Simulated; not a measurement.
Surface energy of the (211) surface of alpha tin in its 1x1 cell, outermost plane spacing 1.36 Å in the ideal cut, worked from total energies, which count from the potentials' own zero.

Method: PBE (plane waves to 420 eV, PAW).

Set-up: 16 atoms, 9.5 Å thick at the start (thin: gaps and levels are the slab's own); mesh 8x4x1; 0.1 eV smearing; dipole correction on; all atoms relaxed; start symmetry kept, larger cells not searched; no spin, no spin-orbit, no U.

```csv
quantity,value
"slab, Sn16",-96382.9791 eV
"bulk cell, Sn2, on the slab's in-plane mesh",-12048.4236 eV
area of one face,54.275 Å²
```

Problem. What surface energy follows, as the mean over the slab's two faces?

Solution. the slab holds N = 8 bulk cells, so E(slab) − N·E(bulk) = 4.410 eV. Divided by 2A = 108.55 Å² this is 40.6 meV/Å², and with 1 eV/Å² = 16.02 J/m², γ = 0.65 J/m².
